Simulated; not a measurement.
Band-edge transport in semiconductors and insulators: MoS2 (R3m) under several functionals (unnamed code without spin-orbit coupling). The PBE cell:

Space group R3m, hexagonal axes (No. 160); a = b = 3.153 Å, c = 17.994 Å, α = β = 90.00°, γ = 120.00°

| atom | site | symmetry | x | y | z |
|---|---|---|---|---|---|
| Mo | 3a | 3m | 0.0000 | 0.0000 | 0.0002 |
| S | 3a | 3m | 0.0000 | 0.0000 | 0.5800 |
| S | 3a | 3m | 0.0000 | 0.0000 | 0.7538 |
(The calculation used a cell of 3 atoms; values per cell refer to that cell.)

```csv
Functional,cell relaxed with,volume (Å³/atom),band gap,electron conductivity mass,hole conductivity mass,"Seebeck coefficient, n-type 1e19 cm⁻³"
PBE,PBE+d3bj,17.21,0.76 eV,0.66 mₑ,0.71 mₑ,-393 μV/K
r2SCAN,PBEsol+d3bj,16.21,[?],[?],[?],[?]
```

Q: Given the cheaper levels, estimate the r2SCAN row.

A: 
- r2SCAN, band gap: 0.65 eV
- r2SCAN, electron conductivity mass: 0.58 mₑ
- r2SCAN, hole conductivity mass: 0.57 mₑ
- r2SCAN, Seebeck coefficient, n-type 1e19 cm⁻³: -377 μV/K

For the band gap, PBE gives 0.76 eV and r2SCAN 0.65 eV: PBE lies 18 % above. The two rows use different cells (17.21 and 16.21 Å³/atom), so this is not the effect of the functional alone.

Masses are for dilute carriers at 300 K, harmonic means over directions unless an axis is named. Seebeck coefficients are for the stated density at 300 K, with one relaxation time for all states and whether or not that doping can be reached. Spin-orbit coupling is left out.

MoS2 (R3m) is not the form stable at room temperature and pressure; it is a metastable, high-pressure, high- or low-temperature or hypothetical form. PBEsol with a dispersion correction tends to overbind, so the cell can be several per cent short, in bad cases over ten, which usually narrows a gap: MoS2 (R3m).
